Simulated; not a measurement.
Starting geometry of a relaxation of a model of amorphous Al46O69 on monolayer 1H MoS2 (0001), as a machine-learned potential (CHGNet) left it. It is a model cell: composition and starting density were chosen by hand.

```yaml
crystal:
  lattice:
    - [9.55396, 0.00000, 0.00000]
    - [0.00000, 11.03196, 0.00000]
    - [0.00000, 0.00000, 19.99880]
  atoms:
    - { symbol: Mo, position: [0.99989, 0.16675, 0.09412] }
    - { symbol: Mo, position: [0.16704, 0.41660, 0.09170] }
    - { symbol: Mo, position: [0.00012, 0.66645, 0.09330] }
    - { symbol: Mo, position: [0.16634, 0.91660, 0.09448] }
    - { symbol: Mo, position: [0.33272, 0.16705, 0.09320] }
    - { symbol: Mo, position: [0.50011, 0.41699, 0.09220] }
    - { symbol: Mo, position: [0.33361, 0.66662, 0.09197] }
    - { symbol: Mo, position: [0.49979, 0.91707, 0.09337] }
    - { symbol: Mo, position: [0.66625, 0.16749, 0.09376] }
    - { symbol: Mo, position: [0.83358, 0.41691, 0.09240] }
    - { symbol: Mo, position: [0.66676, 0.66675, 0.09294] }
    - { symbol: Mo, position: [0.83283, 0.91676, 0.09536] }
    - { symbol: S, position: [0.16550, 0.08259, 0.01596] }
    - { symbol: S, position: [0.99984, 0.33203, 0.01440] }
    - { symbol: S, position: [0.16608, 0.58391, 0.01375] }
    - { symbol: S, position: [0.99903, 0.83405, 0.01691] }
    - { symbol: S, position: [0.49984, 0.08358, 0.01526] }
    - { symbol: S, position: [0.33370, 0.33296, 0.01392] }
    - { symbol: S, position: [0.50064, 0.58379, 0.01392] }
    - { symbol: S, position: [0.33252, 0.83431, 0.01499] }
    - { symbol: S, position: [0.83278, 0.08286, 0.01666] }
    - { symbol: S, position: [0.66686, 0.33307, 0.01427] }
    - { symbol: S, position: [0.83357, 0.58364, 0.01422] }
    - { symbol: S, position: [0.66721, 0.83415, 0.01576] }
    - { symbol: S, position: [0.16695, 0.08385, 0.17235] }
    - { symbol: S, position: [0.00080, 0.33451, 0.17083] }
    - { symbol: S, position: [0.16792, 0.58249, 0.17045] }
    - { symbol: S, position: [0.00023, 0.83198, 0.17274] }
    - { symbol: S, position: [0.49877, 0.08467, 0.17108] }
    - { symbol: S, position: [0.33325, 0.33419, 0.17070] }
    - { symbol: S, position: [0.49979, 0.58312, 0.17053] }
    - { symbol: S, position: [0.33398, 0.83218, 0.17118] }
    - { symbol: S, position: [0.83294, 0.08491, 0.17294] }
    - { symbol: S, position: [0.66652, 0.33503, 0.17093] }
    - { symbol: S, position: [0.83328, 0.58310, 0.17120] }
    - { symbol: S, position: [0.66543, 0.83232, 0.17198] }
    - { symbol: Al, position: [0.19225, 0.12253, 0.68599] }
    - { symbol: Al, position: [0.11462, 0.45717, 0.35130] }
    - { symbol: Al, position: [0.58483, 0.10556, 0.36517] }
    - { symbol: Al, position: [0.29511, 0.64991, 0.35403] }
    - { symbol: Al, position: [0.46926, 0.84988, 0.34493] }
    - { symbol: Al, position: [0.56674, 0.34411, 0.82288] }
    - { symbol: Al, position: [0.38655, 0.08686, 0.81262] }
    - { symbol: Al, position: [0.66217, 0.07439, 0.53243] }
    - { symbol: Al, position: [0.58003, 0.85379, 0.80496] }
    - { symbol: Al, position: [0.04173, 0.85122, 0.52121] }
    - { symbol: Al, position: [0.29853, 0.05662, 0.49655] }
    - { symbol: Al, position: [0.42375, 0.56045, 0.79319] }
    - { symbol: Al, position: [0.84391, 0.89616, 0.84235] }
    - { symbol: Al, position: [0.07803, 0.02147, 0.83187] }
    - { symbol: Al, position: [0.63520, 0.48023, 0.68336] }
    - { symbol: Al, position: [0.14059, 0.15368, 0.40465] }
    - { symbol: Al, position: [0.77700, 0.27308, 0.74351] }
    - { symbol: Al, position: [0.13868, 0.43626, 0.51433] }
    - { symbol: Al, position: [0.96412, 0.72974, 0.37390] }
    - { symbol: Al, position: [0.04075, 0.31912, 0.64884] }
    - { symbol: Al, position: [0.01516, 0.88872, 0.70073] }
    - { symbol: Al, position: [0.86327, 0.99393, 0.41571] }
    - { symbol: Al, position: [0.66424, 0.57388, 0.54900] }
    - { symbol: Al, position: [0.29400, 0.86623, 0.60839] }
    - { symbol: Al, position: [0.53229, 0.72741, 0.68404] }
    - { symbol: Al, position: [0.74205, 0.60668, 0.82129] }
    - { symbol: Al, position: [0.88053, 0.48021, 0.42002] }
    - { symbol: Al, position: [0.25220, 0.85018, 0.42613] }
    - { symbol: Al, position: [0.79167, 0.34798, 0.53553] }
    - { symbol: Al, position: [0.31199, 0.79064, 0.76747] }
    - { symbol: Al, position: [0.78088, 0.81390, 0.58810] }
    - { symbol: Al, position: [0.35065, 0.62732, 0.52392] }
    - { symbol: Al, position: [0.45731, 0.36462, 0.54664] }
    - { symbol: Al, position: [0.62605, 0.61061, 0.39437] }
    - { symbol: Al, position: [0.53906, 0.81658, 0.49918] }
    - { symbol: Al, position: [0.45666, 0.11863, 0.62687] }
    - { symbol: Al, position: [0.98916, 0.12571, 0.54675] }
    - { symbol: Al, position: [0.63216, 0.31354, 0.41646] }
    - { symbol: Al, position: [0.37918, 0.31267, 0.71255] }
    - { symbol: Al, position: [0.36182, 0.36299, 0.39614] }
    - { symbol: Al, position: [0.73958, 0.98497, 0.69420] }
    - { symbol: Al, position: [0.05926, 0.65854, 0.60561] }
    - { symbol: Al, position: [0.08216, 0.70945, 0.82301] }
    - { symbol: Al, position: [0.93582, 0.51784, 0.73547] }
    - { symbol: Al, position: [0.87448, 0.25771, 0.35445] }
    - { symbol: Al, position: [0.72560, 0.12247, 0.83756] }
    - { symbol: O, position: [0.03613, 0.55713, 0.66909] }
    - { symbol: O, position: [0.22520, 0.91090, 0.52012] }
    - { symbol: O, position: [0.09561, 0.62850, 0.33767] }
    - { symbol: O, position: [0.28542, 0.81234, 0.33865] }
    - { symbol: O, position: [0.90520, 0.05990, 0.85685] }
    - { symbol: O, position: [0.12350, 0.78213, 0.74594] }
    - { symbol: O, position: [0.60735, 0.30709, 0.50738] }
    - { symbol: O, position: [0.95007, 0.59099, 0.81613] }
    - { symbol: O, position: [0.52960, 0.18193, 0.84009] }
    - { symbol: O, position: [0.11253, 0.81733, 0.61896] }
    - { symbol: O, position: [0.81683, 0.61692, 0.38106] }
    - { symbol: O, position: [0.75732, 0.56146, 0.73416] }
    - { symbol: O, position: [0.31088, 0.38085, 0.48873] }
    - { symbol: O, position: [0.67346, 0.90281, 0.53506] }
    - { symbol: O, position: [0.02973, 0.85338, 0.86056] }
    - { symbol: O, position: [0.00622, 0.36547, 0.56475] }
    - { symbol: O, position: [0.30166, 0.48746, 0.34532] }
    - { symbol: O, position: [0.31453, 0.67450, 0.44324] }
    - { symbol: O, position: [0.94417, 0.40000, 0.33232] }
    - { symbol: O, position: [0.19541, 0.29660, 0.69464] }
    - { symbol: O, position: [0.04222, 0.15621, 0.63032] }
    - { symbol: O, position: [0.75492, 0.29204, 0.83160] }
    - { symbol: O, position: [0.82231, 0.32323, 0.43529] }
    - { symbol: O, position: [0.66783, 0.97019, 0.84922] }
    - { symbol: O, position: [0.51314, 0.69183, 0.34126] }
    - { symbol: O, position: [0.18494, 0.57732, 0.55642] }
    - { symbol: O, position: [0.36184, 0.79532, 0.68118] }
    - { symbol: O, position: [0.38244, 0.14657, 0.72488] }
    - { symbol: O, position: [0.29615, 0.02845, 0.62737] }
    - { symbol: O, position: [0.24817, 0.02553, 0.40985] }
    - { symbol: O, position: [0.61784, 0.86610, 0.71395] }
    - { symbol: O, position: [0.38796, 0.39595, 0.79031] }
    - { symbol: O, position: [0.69928, 0.22527, 0.33729] }
    - { symbol: O, position: [0.49306, 0.71484, 0.78369] }
    - { symbol: O, position: [0.10186, 0.02046, 0.73860] }
    - { symbol: O, position: [0.54307, 0.98241, 0.31786] }
    - { symbol: O, position: [0.44919, 0.88526, 0.43494] }
    - { symbol: O, position: [0.66705, 0.69377, 0.61647] }
    - { symbol: O, position: [0.71138, 0.44111, 0.60762] }
    - { symbol: O, position: [0.55983, 0.45683, 0.39724] }
    - { symbol: O, position: [0.42977, 0.28564, 0.62321] }
    - { symbol: O, position: [0.73222, 0.75746, 0.84487] }
    - { symbol: O, position: [0.94551, 0.98545, 0.50062] }
    - { symbol: O, position: [0.75471, 0.11860, 0.74408] }
    - { symbol: O, position: [0.07469, 0.79030, 0.44074] }
    - { symbol: O, position: [0.86582, 0.89733, 0.75367] }
    - { symbol: O, position: [0.14467, 0.16239, 0.49771] }
    - { symbol: O, position: [0.87304, 0.86746, 0.36528] }
    - { symbol: O, position: [0.69605, 0.06299, 0.43769] }
    - { symbol: O, position: [0.06163, 0.47702, 0.43959] }
    - { symbol: O, position: [0.46286, 0.09391, 0.53194] }
    - { symbol: O, position: [0.48006, 0.56170, 0.69837] }
    - { symbol: O, position: [0.61690, 0.67691, 0.47748] }
    - { symbol: O, position: [0.19397, 0.29153, 0.37014] }
    - { symbol: O, position: [0.96547, 0.12298, 0.37900] }
    - { symbol: O, position: [0.81568, 0.18260, 0.54669] }
    - { symbol: O, position: [0.63077, 0.06827, 0.62863] }
    - { symbol: O, position: [0.40053, 0.92277, 0.80549] }
    - { symbol: O, position: [0.26047, 0.64800, 0.81965] }
    - { symbol: O, position: [0.47060, 0.22827, 0.39592] }
    - { symbol: O, position: [0.22518, 0.10370, 0.85039] }
    - { symbol: O, position: [0.59228, 0.51016, 0.83975] }
    - { symbol: O, position: [0.87114, 0.92388, 0.63552] }
    - { symbol: O, position: [0.41263, 0.76732, 0.56063] }
    - { symbol: O, position: [0.60730, 0.33937, 0.72623] }
    - { symbol: O, position: [0.91889, 0.35736, 0.71401] }
    - { symbol: O, position: [0.47999, 0.52430, 0.55322] }
    - { symbol: O, position: [0.92421, 0.72942, 0.55307] }
    - { symbol: O, position: [0.79847, 0.50416, 0.50047] }
```

These are PBE without a dispersion correction, scalar-relativistic without spin-orbit coupling (plane waves to 420 eV, PAW) values and carry that method's errors. Sampling: the zone centre alone; Fermi-Dirac width 0.05 eV; no spin polarisation. The cell is held.

Cut-offs for bonds: Mo-Mo 3.04 Å, Mo-S 2.67 Å, Mo-Al 2.85 Å, Mo-O 2.42 Å, S-S 2.46 Å, S-Al 2.49 Å, S-O 2.05 Å, Al-Al 2.66 Å, Al-O 2.42 Å, O-O 1.58 Å. Two cations that share two anions don't count as bonded, nor two that share one unless they lie closer than Mo-Mo 2.95 Å, Mo-S 2.60 Å, Mo-Al 2.77 Å, S-S 2.25 Å, S-Al 2.42 Å, Al-Al 2.59 Å.

### Question
What does the relaxation do?

### Answer
The energy falls by 4 meV/atom in 21 steps, and the largest force component goes from 0.44 to 0.014 eV/Å. The calculation finished and met its thresholds. Stress components of up to 1.5 GPa stay. Mean coordination at one set of cut-offs (metal atoms count anions alone where O, N, F or Cl are present; crystal and film together): S 3.00 to 3.00 (its Mo neighbours), Al 4.54 to 4.54, O 3.03 to 3.03.

### Question
How do the atoms move (Å, apart from the cell's own change and a common shift)?

### Answer

```tsv
atom	dx	dy	dz
S27	-1.02	0.28	-0.11
S32	-1.02	0.28	-0.10
S24	-1.02	0.26	-0.12
S28	-1.01	0.28	-0.14
S25	-1.01	0.26	-0.12
S19	-1.01	0.26	-0.09
S16	-1.00	0.27	-0.15
S21	-1.00	0.28	-0.14
S26	-1.01	0.26	-0.11
Mo12	-1.00	0.26	-0.15
S22	-1.01	0.26	-0.09
Mo3	-1.00	0.26	-0.12
Mo7	-1.00	0.27	-0.09
S31	-1.00	0.28	-0.10
S30	-1.00	0.27	-0.09
Mo2	-1.00	0.26	-0.09
Mo6	-1.00	0.26	-0.09
Mo4	-1.00	0.27	-0.14
S14	-1.00	0.28	-0.10
Mo11	-1.00	0.26	-0.11
S23	-1.00	0.26	-0.10
Mo10	-1.00	0.26	-0.10
S18	-1.00	0.27	-0.09
S35	-1.00	0.27	-0.11
Mo1	-1.00	0.26	-0.13
Mo8	-1.00	0.26	-0.10
S34	-1.00	0.26	-0.10
S17	-1.00	0.27	-0.10
Mo9	-1.00	0.25	-0.11
S33	-0.99	0.25	-0.14
S15	-0.99	0.26	-0.09
S36	-0.99	0.27	-0.12
Mo5	-0.99	0.26	-0.10
S20	-0.98	0.27	-0.10
S29	-0.99	0.26	-0.09
S13	-0.97	0.28	-0.12
O107	0.45	0.02	-0.07
O143	0.29	-0.23	0.18
O98	0.38	-0.10	0.06
Al41	0.39	-0.03	-0.06
O119	0.39	-0.02	-0.06
Al64	0.39	0.02	-0.04
O87	0.29	-0.18	0.18
O126	0.34	-0.14	0.12
O97	0.31	-0.21	0.10
O151	0.36	-0.06	0.12
O111	0.36	-0.10	0.08
O86	0.38	-0.03	-0.05
Al61	0.35	-0.14	0.07
Al49	0.29	-0.18	0.16
O127	0.37	0.03	-0.03
Al46	0.37	-0.01	-0.01
O92	0.36	-0.07	-0.08
O84	0.37	0.02	-0.02
O147	0.32	-0.17	0.10
O103	0.34	-0.16	0.02
O109	0.34	-0.15	-0.02
Al82	0.30	-0.16	0.13
Al53	0.32	-0.14	0.12
O128	0.31	-0.13	0.15
O116	0.33	-0.16	0.01
Al37	0.33	-0.13	0.08
O145	0.31	-0.15	0.12
Al60	0.35	-0.08	-0.01
O104	0.30	-0.16	0.12
O101	0.34	-0.08	-0.07
O91	0.29	-0.15	0.15
Al71	0.35	-0.06	-0.05
O144	0.30	-0.16	0.09
Al45	0.31	-0.16	0.09
Al42	0.30	-0.16	0.10
O139	0.33	-0.10	0.05
O106	0.29	-0.16	0.12
Al66	0.32	-0.14	-0.01
Al72	0.34	-0.09	0.03
Al43	0.28	-0.16	0.14
O112	0.35	0.00	-0.02
O140	0.30	-0.16	0.06
Al48	0.31	-0.15	0.05
O96	0.35	-0.06	0.00
Al50	0.27	-0.19	0.11
Al77	0.31	-0.13	0.11
O114	0.31	-0.14	0.08
Al76	0.34	0.00	-0.03
Al54	0.33	-0.08	0.01
O100	0.34	-0.03	-0.03
O146	0.34	-0.03	-0.06
Al56	0.30	-0.17	0.03
O95	0.34	-0.06	0.01
O125	0.34	-0.01	0.04
Al67	0.33	-0.08	0.01
Al79	0.30	-0.16	0.01
Al68	0.34	-0.05	-0.02
O136	0.34	-0.01	0.00
Al51	0.27	-0.19	0.08
Al62	0.29	-0.15	0.07
O141	0.31	-0.13	-0.01
O108	0.33	-0.06	-0.01
Al73	0.34	0.00	0.00
O93	0.32	-0.07	0.07
O129	0.34	0.00	-0.01
O113	0.30	-0.11	0.09
O118	0.31	0.01	-0.11
O135	0.32	-0.08	0.02
O88	0.32	-0.08	0.03
O120	0.32	-0.07	0.03
O124	0.26	-0.16	0.12
O133	0.33	-0.04	0.04
Al47	0.33	0.02	-0.02
O134	0.28	-0.17	0.03
Al44	0.32	-0.06	0.03
Al63	0.31	-0.03	0.10
O150	0.32	-0.02	-0.05
Al52	0.32	-0.01	-0.02
O132	0.31	-0.07	0.01
Al75	0.28	-0.13	0.08
O102	0.29	-0.13	0.04
O123	0.30	-0.09	0.06
O138	0.31	-0.04	0.05
Al69	0.31	-0.06	0.04
Al78	0.31	-0.05	-0.05
Al58	0.31	-0.01	0.04
O117	0.29	-0.09	0.09
O110	0.26	-0.11	0.13
Al70	0.31	-0.04	-0.02
O137	0.31	-0.03	0.00
Al74	0.31	-0.06	0.00
O149	0.30	-0.06	0.04
O142	0.31	-0.05	0.01
Al38	0.30	-0.06	0.00
O115	0.30	-0.03	-0.02
Al59	0.30	-0.07	0.05
O89	0.30	-0.05	0.01
O90	0.27	-0.13	0.01
O148	0.28	-0.11	0.02
Al57	0.26	-0.09	0.12
O131	0.30	0.00	0.01
O99	0.30	-0.01	-0.04
Al81	0.30	-0.02	0.00
O122	0.29	-0.04	0.01
O105	0.30	-0.01	-0.01
Al39	0.29	-0.04	-0.03
Al55	0.28	-0.03	0.06
O85	0.28	-0.03	0.02
O121	0.25	-0.12	0.05
O94	0.24	-0.13	0.06
Al65	0.25	-0.06	0.07
Al80	0.24	-0.08	-0.02
O130	0.21	-0.06	0.10
Al40	0.22	-0.02	0.00
O83	0.20	0.05	0.01
```
